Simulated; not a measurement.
Slabs of growing thickness of the unreconstructed (110) surface of rutile TiO2 (top plane O, bottom plane O), cut through 2 bonds a cell: one cell (area 19.463 Å²), one k-mesh (9x4x1), Fermi-Dirac smearing 0.025 eV, no spin, all atoms relaxed, both faces alike. ε = E − N × (-1212.87 eV), an offset taken to keep the numbers short.

Method: PBE (plane waves to 420 eV, PAW).

| atoms N | ε (eV) |
|---|---|
| 12 | 0.480 |
| 18 | 1.399 |
| 24 | 0.465 |
| 30 | 0.834 |
| 36 | 0.340 |
| 48 | ? |

Fit ε = 2Aγ + N δ to the rows given, find the surface energy γ and predict ε for the thickest slab.

Least squares gives δ = -0.0141 eV an atom and an intercept of 1.042 eV, so γ = 1.042/(2 × 19.463) eV/Å² × 16.02 = 0.43 J/m². For N = 48: 1.042 + 48 × (-0.0141) = 0.365 eV; the run gave 0.186 eV, 0.179 eV from the prediction. The energies oscillate with the number of layers: slabs with an odd number (18 and 30 atoms) lie above the line, those with an even number (12, 24, 36 and 48 atoms) below it. One straight line through both kinds is therefore only a rough fit, and γ from a single thin slab depends on which kind it is. Against a separate bulk run in a cell laid along the same planes the thickest slab gives γ = 0.36 J/m².
